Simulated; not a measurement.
Short convergence ladders for a (110) slab of InSb (cut from a parent of space group no. 216; 8 atoms in the cell)

```yaml
crystal:
  lattice:
    - [6.46056, 0.00000, 0.00000]
    - [0.00000, 4.56831, 0.00000]
    - [0.00000, 0.00000, 20.85240]
  atoms:
    - { symbol: In, position: [0.00000, 0.25000, 0.44523] }
    - { symbol: In, position: [0.50000, 0.75000, 0.33569] }
    - { symbol: In, position: [0.00000, 0.25000, 0.66431] }
    - { symbol: In, position: [0.50000, 0.75000, 0.55477] }
    - { symbol: Sb, position: [0.25000, 0.25000, 0.33569] }
    - { symbol: Sb, position: [0.75000, 0.75000, 0.44523] }
    - { symbol: Sb, position: [0.25000, 0.25000, 0.55477] }
    - { symbol: Sb, position: [0.75000, 0.75000, 0.66431] }
```

Base method: LDA (PW92), PAW files made with PBE (plane waves).

Base settings: basis.ecutwfc = 420 eV; kpoints.mp_grid.grid = 2 3 1; hamiltonian.xc = lda; hamiltonian.pseudopotentials = {kind: paw} (the program's default PAW files); scf.occupations.method = fermi_dirac; scf.occupations.width = 0.01 eV.

The count of work is k-points × plane waves × bands × iterations; it is no time. Core times come from one kind of shared machine, to one figure; runs under 30 s give none.

**The vacuum**

The mesh stays at the base's, so the ladder's end is converged at best in this setting alone.

Only quantities that move along the ladder and can be compared are tabulated; the gap is left out on so coarse a mesh.

| vacuum between outermost atoms (Å) | free energy less the last step's (meV/atom) | largest difference of a force vector from the last step's (eV/Å) | count of work / last |
|---|---|---|---|
| 3.0 | -133.88 | 1.591 | 0.27 |
| 4.0 | -17.04 | 0.471 | 0.29 |
| 5.0 | 3.39 | 0.110 | 0.32 |
| 6.0 | 2.23 | 0.034 | 0.39 |
| 7.0 | 0.76 | 0.011 | 0.42 |
| 8.0 | 0.22 | 0.004 | 0.40 |
| 10.0 | 0.01 | 0.000 | 0.46 |
| 12.0 | 0.00 | 0.000 | 0.51 |
| 14.0 | 0.00 | 0.000 | 0.57 |
| 17.0 | 0.00 | 0.000 | 0.65 |
| 20.0 | 0.00 | 0.000 | 0.73 |
| 25.0 | 0.00 | 0.000 | 0.86 |
| 30.0 | 0.00 | 0.000 | 1.0 |

Smallest vacuum between outermost atoms (Å) that holds the free energy within 1 meV/atom of the last step, with all finer ones: 7.0, at 0.42 of the last step's count of work; the step before is off by 2.2 meV/atom.

Smallest vacuum between outermost atoms (Å) that holds the forces within 0.005 eV/Å of the last step, with all finer ones: 8.0, at 0.40 of the last step's count of work; the step before is off by 0.011 eV/Å.

**The k-point mesh**

Only quantities that move along the ladder and can be compared are tabulated.

```csv
kpoints.mp_grid.grid,free energy less the last step's (meV/atom),largest difference of a force vector from the last step's (eV/Å),gap on the mesh (eV),count of work / last,core time / last (rough)
1 2 1,122.65,0.467,0.386,0.042,–
2 2 1,136.73,0.262,0.295,0.083,–
2 3 1,39.00,0.065,0.282,0.083,–
3 4 1,13.51,0.043,0.315,0.12,–
3 5 1,6.08,0.029,0.365,0.12,–
4 5 1,4.19,0.023,0.367,0.19,–
5 6 1,1.61,0.014,0.325,0.25,–
5 7 1,0.59,0.009,0.319,0.25,–
6 9 1,0.13,0.002,0.334,0.42,0.4
7 10 1,0.09,0.001,0.322,0.50,0.5
8 12 1,0.00,0.001,0.328,0.73,0.7
10 14 1,0.00,0.000,0.320,1.0,1
```

Coarsest kpoints.mp_grid.grid that holds the forces within 0.02 eV/Å of the last step, with all finer ones: 5 6 1, at 0.25 of the last step's count of work; the step before is off by 0.023 eV/Å.

Coarsest kpoints.mp_grid.grid that holds the free energy within 5 meV/atom of the last step, with all finer ones: 4 5 1, at 0.19 of the last step's count of work; the step before is off by 6.1 meV/atom.

The gap on the mesh jumps up and down from mesh to mesh; it is no smooth measure of convergence.

**The plane-wave cutoff**

The mesh stays at the base's, so the ladder's end is converged at best in this setting alone.

Only quantities that move along the ladder and can be compared are tabulated; the gap is left out on so coarse a mesh.

```tsv
basis.ecutwfc	free energy less the last step's (meV/atom)	largest difference of a force vector from the last step's (eV/Å)	count of work / last
210 eV	2954.23	0.144	0.13
250 eV	499.25	0.051	0.16
295 eV	47.65	0.015	0.21
355 eV	2.06	0.001	0.27
420 eV	1.01	0.000	0.35
505 eV	0.49	0.000	0.47
630 eV	0.10	0.000	0.65
840 eV	0.00	0.000	1.0
```

Coarsest basis.ecutwfc that holds the free energy within 5 meV/atom of the last step, with all finer ones: 355 eV, at 0.27 of the last step's count of work; the step before is off by 48 meV/atom.

Coarsest basis.ecutwfc that holds the forces within 0.02 eV/Å of the last step, with all finer ones: 295 eV, at 0.21 of the last step's count of work; the step before is off by 0.051 eV/Å.

On the base run: the starting cell has typed, rounded lattice constants, without a prior relaxation at this level. The slab is cut from that crystal, and its faces are unrelaxed. Its lattice was rescaled by up to half a per cent. Spin-orbit coupling is off.

Left out of this page: 1 run of the series outside the window shown, repeating another row's setting, or not comparable.

Keys are those of the program.
